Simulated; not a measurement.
Pyrite PtAs₂ was calculated with r²SCAN (plane waves, PAW).

Run with plane-wave cutoff 560 eV, 6×6×6 k mesh, Fermi–Dirac smearing 0.01 eV, scalar-relativistic PAW data made under PBE.

Shape and atoms are relaxed at each volume.

Pressure at four volumes; x = ln(V/18.085 Å³). One pressure is withheld.

```json
[
 {"V (Å³/atom)": "17.362", "x": "-0.0408", "P (GPa)": "6.90"},
 {"V (Å³/atom)": "18.085", "x": "0.0000", "P (GPa)": "0.00"},
 {"V (Å³/atom)": "18.447", "x": "0.0198", "P (GPa)": "-2.87"},
 {"V (Å³/atom)": "18.809", "x": "0.0393", "P (GPa)": "?"}
]
```

Pass a parabola P(x) through the three rows shown, estimate the bulk modulus and its pressure derivative near zero pressure, and predict the withheld pressure.

Slopes between the rows: (0.00 − (6.90))/(0.0000 − (-0.0408)) = -169.12 and (-2.87 − (0.00))/(0.0198 − (0.0000)) = -144.95 GPa. Their difference over the span 0.0606 is c = 24.17/0.0606 = 398.8 GPa, so P(x) = 6.90 + (-169.12)(x − (-0.0408)) + 398.8 (x − (-0.0408))(x − (0.0000)). At the middle row B = −dP/dx = −[-169.12 + 398.8 × 0.0408] = 152.8 GPa, and B′ = dB/dP = 2c/B = 5.2. At x = 0.0393 the parabola gives -5.39 GPa; the run gives -5.41 GPa. The Birch–Murnaghan fit to the energies at all volumes has B0 = 152 GPa and B′ = 5.1.

Note: the bulk modulus comes from volumes at which shape and atoms were relaxed.

Spin–orbit coupling is not included.
